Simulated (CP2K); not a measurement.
Convergence study of shifted k-point meshes for BN (P3m1, 4 atoms in the cell)

```xyz
4
Lattice="2.4915 0.0000 0.0000 -1.2457 2.1577 0.0000 0.0000 0.0000 6.6267" Properties=species:S:1:pos:R:3 pbc="T T T"
B      0.0000     1.4385     1.7067
B      1.2457     0.7192     4.9700
N      1.2457     0.7192     1.6567
N      0.0000     1.4385     4.9700
```

Computed with PBE, GPW, DZVP-MOLOPT-SR-GTH basis, GTH-PBE potentials (GTH_POTENTIALS) run with CP2K 2026.2.

Base settings: CUTOFF = 400 Ry; REL_CUTOFF = 50 Ry; SMEAR/METHOD = FERMI_DIRAC; ELECTRONIC_TEMPERATURE = 116.05 K; KPOINTS/SCHEME = MONKHORST-PACK 5 5 2; GAMMA_CENTERED = T; XC_FUNCTIONAL = PBE; B/BASIS_SET = DZVP-MOLOPT-SR-GTH-q3; B/POTENTIAL = GTH-PBE-q3; N/BASIS_SET = DZVP-MOLOPT-SR-GTH-q5.

In this ladder: GAMMA_CENTERED = default.

Only quantities that move along the ladder and can be compared are tabulated.

The starting cell has typed, rounded lattice constants, without a prior relaxation at this level. Its lattice was rescaled by up to half a per cent. One atom was moved a little off its site on purpose. Values carry the incompleteness of an atom-centred basis. In the base run, with a pressure of about 8 GPa the cell is away from its equilibrium volume at this level. A gap is left out here, as mesh or smearing make it unsure.

Steps (KPOINTS/SCHEME): MACDONALD 3 3 1 0.1666666667 0.1666666667 0.5; MONKHORST-PACK 4 4 2; MACDONALD 5 5 2 0.1 0.1 0; MONKHORST-PACK 6 6 2; MACDONALD 7 7 3 0.07142857143 0.07142857143 0.1666666667; MACDONALD 8 8 3 0 0 0.1666666667; MACDONALD 9 9 3 0.05555555556 0.05555555556 0.1666666667; MACDONALD 10 10 3 0 0 0.1666666667; MACDONALD 11 11 4 0.04545454545 0.04545454545 0; MONKHORST-PACK 12 12 4; MACDONALD 13 13 5 0.03846153846 0.03846153846 0.1; MACDONALD 14 14 5 0 0 0.1; MONKHORST-PACK 16 16 6; MONKHORST-PACK 18 18 6.

**Question.** What is the coarsest KPOINTS/SCHEME that holds the pressure within 0.2 GPa of the last step, with all finer ones?

**Answer.** MONKHORST-PACK 4 4 2; the step before is off by 0.81 GPa.

**Question.** What is the coarsest KPOINTS/SCHEME that holds the forces within 0.01 eV/Å of the last step, with all finer ones?

**Answer.** MACDONALD 5 5 2 0.1 0.1 0; the step before is off by 0.064 eV/Å.

**Question.** What is the coarsest KPOINTS/SCHEME that holds the free energy within 2 meV/atom of the last step, with all finer ones?

**Answer.** MACDONALD 5 5 2 0.1 0.1 0; the step before is off by 3.2 meV/atom.

| KPOINTS/SCHEME | free energy less the last step's (meV/atom) | pressure (GPa) | largest difference of a force vector from the last step's (eV/Å) |
|---|---|---|---|
| MACDONALD 3 3 1 0.1666666667 0.1666666667 0.5 | -40.11 | 7.14 | 0.538 |
| MONKHORST-PACK 4 4 2 | -3.20 | 7.96 | 0.064 |
| MACDONALD 5 5 2 0.1 0.1 0 | -1.35 | 7.92 | 0.008 |
| MONKHORST-PACK 6 6 2 | -0.26 | 7.94 | 0.009 |
| MACDONALD 7 7 3 0.07142857143 0.07142857143 0.1666666667 | -0.05 | 7.94 | 0.000 |
| MACDONALD 8 8 3 0 0 0.1666666667 | -0.02 | 7.94 | 0.000 |
| MACDONALD 9 9 3 0.05555555556 0.05555555556 0.1666666667 | -0.01 | 7.94 | 0.000 |
| MACDONALD 10 10 3 0 0 0.1666666667 | -0.01 | 7.94 | 0.000 |
| MACDONALD 11 11 4 0.04545454545 0.04545454545 0 | 0.00 | 7.94 | 0.000 |
| MONKHORST-PACK 12 12 4 | 0.00 | 7.94 | 0.000 |
| MACDONALD 13 13 5 0.03846153846 0.03846153846 0.1 | 0.00 | 7.94 | 0.000 |
| MACDONALD 14 14 5 0 0 0.1 | 0.00 | 7.94 | 0.000 |
| MONKHORST-PACK 16 16 6 | 0.00 | 7.94 | 0.000 |
| MONKHORST-PACK 18 18 6 | 0.00 | 7.94 | 0.000 |
